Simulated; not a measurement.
Structures of equal composition on the (110) surface of germanium: P on one of 2 atoms of the third shell, H on every dangling bond; P on one of 2 atoms under the surface, H on every dangling bond. The slabs share one bottom face, and each structure is named by its start. These are constructed structures in small cells; real faces may alloy, dewet or reconstruct in larger ones, and not all known structures of the face are among them. Slabs of about 16 Å with all that they carry, Fermi-Dirac smearing of 0.025 eV. Bottom of the slabs: built like the top, H on every dangling bond, free. Relaxed from the named starts with such symmetry as they have, on meshes of like density; energies extrapolated to zero smearing; no spin-orbit coupling, no U. Spin-polarised runs, if any, are marked in brackets, and their order is one that fits the cell; the others ran without spin. Where a second, spin-polarised start was run, the lower counts.

Computed with PBE (plane waves to 420 eV, PAW).

Question: Order them by energy per 1x1 cell (lowest first) at the level PBE.

Answer: P on one of 2 atoms of the third shell, H on every dangling bond (0.000 eV [spin start, no net moment], no gap over 0.04 eV on the mesh), P on one of 2 atoms under the surface, H on every dangling bond (0.013 eV [spin start, no net moment], no gap over 0.04 eV on the mesh)
